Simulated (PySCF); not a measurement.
PySCF 2.14.0, M06-L/def2-tzvp, df: silicon monosulfide ([Si]=S), 2 atoms. The geometry is a generated start, not checked to be a minimum at this level.

```
Property                                      Result
-------------------------------  -------------------
task                             energy and gradient
method                                         m06-l
basis                                      def2-tzvp
two-electron scheme                  density fitting
mol.max_memory                               7000 MB
mf.init_guess                        minao (default)
mf.DIIS                              CDIIS (default)
mf.diis_space                            8 (default)
mf.conv_tol                          1e-09 (default)
basis functions (reference run)                   74
grid points (reference run)                   190536
```

```xyz
2

Si     0.9998    -0.0201     0.0105
S     -0.9998     0.0201    -0.0105
```
Charge 0, spin multiplicity 1.

Yardstick: the run with mf.grids.level = 8, mf.grids.prune = nwchem_prune (default), which is not proven converged either. Each setting ran once; only counts and results are compared.

Settings tried, all else as in the reference:
- mf.grids.level = 3 (default)
- mf.grids.level = 4
- mf.grids.level = 3 (default), mf.grids.prune = treutler_prune
- mf.grids.level = 3 (default), mf.grids.atom_grid = 75×302
- mf.grids.level = 2
- mf.grids.level = 3 (default), mf.grids.atom_grid = 99×590
- mf.grids.level = 6
- mf.grids.level = 3 (default), no pruning
- mf.grids.level = 1
- mf.grids.level = 0
- mf.grids.level = 5
- mf.grids.level = 3 (default), mf.grids.atom_grid = 35×110

### Question
Which settings reproduce the reference to 1.0 meV/atom in energy, 10 meV/Å in forces (largest component)?

### Answer
Within it: mf.grids.level = 3 (default), mf.grids.atom_grid = 99×590; mf.grids.level = 5; mf.grids.level = 6; mf.grids.level = 4; mf.grids.level = 3 (default), no pruning; mf.grids.level = 3 (default); mf.grids.level = 3 (default), mf.grids.prune = treutler_prune; mf.grids.level = 3 (default), mf.grids.atom_grid = 75×302. Outside: mf.grids.level = 2; mf.grids.level = 1; mf.grids.level = 3 (default), mf.grids.atom_grid = 35×110; mf.grids.level = 0.

```json
[
 {"setting": "the reference", "grid points": "190536", "energy against the reference": "—", "difference in forces (largest component)": "—"},
 {"setting": "mf.grids.level = 3 (default), mf.grids.atom_grid = 99×590", "grid points": "59928", "energy against the reference": "+0.021 meV/atom", "difference in forces (largest component)": "0.25 meV/Å"},
 {"setting": "mf.grids.level = 5", "grid points": "86600", "energy against the reference": "+0.0036 meV/atom", "difference in forces (largest component)": "0.39 meV/Å"},
 {"setting": "mf.grids.level = 6", "grid points": "124208", "energy against the reference": "+0.0071 meV/atom", "difference in forces (largest component)": "0.62 meV/Å"},
 {"setting": "mf.grids.level = 4", "grid points": "57608", "energy against the reference": "−0.024 meV/atom", "difference in forces (largest component)": "0.99 meV/Å"},
 {"setting": "mf.grids.level = 3 (default), no pruning", "grid points": "69440", "energy against the reference": "−0.090 meV/atom", "difference in forces (largest component)": "5.5 meV/Å"},
 {"setting": "mf.grids.level = 3 (default)", "grid points": "38064", "energy against the reference": "−0.089 meV/atom", "difference in forces (largest component)": "5.5 meV/Å"},
 {"setting": "mf.grids.level = 3 (default), mf.grids.prune = treutler_prune", "grid points": "36848", "energy against the reference": "−0.088 meV/atom", "difference in forces (largest component)": "5.7 meV/Å"},
 {"setting": "mf.grids.level = 3 (default), mf.grids.atom_grid = 75×302", "grid points": "27520", "energy against the reference": "+0.13 meV/atom", "difference in forces (largest component)": "6.0 meV/Å"},
 {"setting": "mf.grids.level = 2", "grid points": "23672", "energy against the reference": "−0.058 meV/atom", "difference in forces (largest component)": "17 meV/Å"},
 {"setting": "mf.grids.level = 1", "grid points": "12728", "energy against the reference": "+12 meV/atom", "difference in forces (largest component)": "180 meV/Å"},
 {"setting": "mf.grids.level = 3 (default), mf.grids.atom_grid = 35×110", "grid points": "5688", "energy against the reference": "−170 meV/atom", "difference in forces (largest component)": "760 meV/Å"},
 {"setting": "mf.grids.level = 0", "grid points": "3248", "energy against the reference": "−1300 meV/atom", "difference in forces (largest component)": "1100 meV/Å"}
]
```

Total energies are compared; such shifts often cancel in part in energy differences. The gradients leave out the derivatives of the grid weights. Also tried and not ranked: mf.grids.level = 3 (default), mf.grids.atom_grid = 50×194 (same energy as a listed run). The tolerance is a choice made for this comparison.
